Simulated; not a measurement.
For Ge (P6₃/mmc, No. 194, 8 atoms in the cell; start mp-1091415; another form than the element's usual one), PBE (PAW) gives:

```
Item                                   Value
------------------------------  ------------
equilibrium lattice constant a       4.065 Å
lattice parameter c                 13.339 Å
cohesive energy                 3.72 eV/atom
```

What does r²SCAN+rVV10 (plane waves, PAW) give for the same quantities?


- lattice constant a: 3.989 Å (drops by 1.9 %)
- lattice parameter c: 13.109 Å (decreases by 1.7 %)
- cohesive energy: 4.05 eV/atom (rises by 0.33 eV/atom)

Changes are worked out from the printed values.

Unless a cell is named, each level is at its own relaxed cell (PBE 23.86, r²SCAN+rVV10 22.58 Å³/atom).

Caveats: the relaxation could not lower the start's symmetry, so the cell can be a saddle point above a distorted one (PBE, r²SCAN+rVV10). The program's density-functional and Hartree–Fock values are scalar-relativistic unless marked +SOC, with PAW data made under PBE.

A start named mp-… is a Materials Project structure, which need not be a measured phase.
